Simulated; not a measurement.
The starting structures come from a database of crystals and need not be the phases stable at ambient conditions.

Evanescent states of GeSe₂ (I-42d, not sure to be the ambient phase, 6 atoms a cell, 28.1 Å³ an atom) along the normal of (110)

The numbers are results of PBEsol (plane waves, PAW), not measurements.

No gap correction and no spin-orbit coupling.

Energies count from the valence-band top; κ is the least over a 6×6 mesh across the current.

```json
[
 {"E (eV)": "0.04", "κ (1/Å)": "0.111", "where": "Γ"},
 {"E (eV)": "0.14", "κ (1/Å)": "0.149", "where": "Γ"},
 {"E (eV)": "0.23", "κ (1/Å)": "0.162", "where": "Γ"},
 {"E (eV)": "0.32", "κ (1/Å)": "0.162", "where": "Γ"},
 {"E (eV)": "0.41", "κ (1/Å)": "0.164", "where": "Γ"},
 {"E (eV)": "0.49", "κ (1/Å)": "0.167", "where": "Γ"},
 {"E (eV)": "0.58", "κ (1/Å)": "0.168", "where": "Γ"},
 {"E (eV)": "0.68", "κ (1/Å)": "0.168", "where": "Γ"},
 {"E (eV)": "0.77", "κ (1/Å)": "0.168", "where": "Γ"},
 {"E (eV)": "0.85", "κ (1/Å)": "0.166", "where": "Γ"},
 {"E (eV)": "0.94", "κ (1/Å)": "0.163", "where": "Γ"},
 {"E (eV)": "1.03", "κ (1/Å)": "0.159", "where": "Γ"},
 {"E (eV)": "1.12", "κ (1/Å)": "0.154", "where": "Γ"},
 {"E (eV)": "1.22", "κ (1/Å)": "0.147", "where": "Γ"},
 {"E (eV)": "1.30", "κ (1/Å)": "0.138", "where": "Γ"},
 {"E (eV)": "1.40", "κ (1/Å)": "0.127", "where": "Γ"},
 {"E (eV)": "1.49", "κ (1/Å)": "0.113", "where": "Γ"},
 {"E (eV)": "1.57", "κ (1/Å)": "0.074", "where": "off Γ"}
]
```

Task: How thick must the barrier be to attenuate the transmission by 10^4 when the electrodes' Fermi level lies at 1.22 eV, and what attenuation does that film give at 0.77 eV?

Result: d = 4 ln 10 / (2 × 0.147) = 31.3 Å. At 0.77 eV it gives 4 × 0.168/0.147 = 4.6 decades.
